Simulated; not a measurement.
Base system: BeSe in the zinc blende structure (space group F-43m, No. 216; a = 5.178 Å). Axes: x, y, z lie along the cube axes.

Level of theory: PBE (PAW, no SOC).

Base values:

The electron mass is 0.90 mₑ along k, 0.27 mₑ across (at X).

It is then changed as follows: biaxial strain −3.00 %, plane normal [001], relaxed out of plane (Cartesian); in-plane vectors clamped, the third vector and the atoms free.

Problem. How does this affect the electron mass and energy relative to the base?

Solution. The electron mass changes from 0.90 mₑ along k, 0.27 mₑ across (at X) to 0.84 mₑ along k, 0.27 mₑ across (at X); the energy grows by 15 meV/atom.

The levels and masses belong to the bands next to the band gap. Effective masses come from finite differences of ±0.01 Å⁻¹. Along k means along the line from Γ to the band edge. Whether these cells are dynamically stable was not tested.
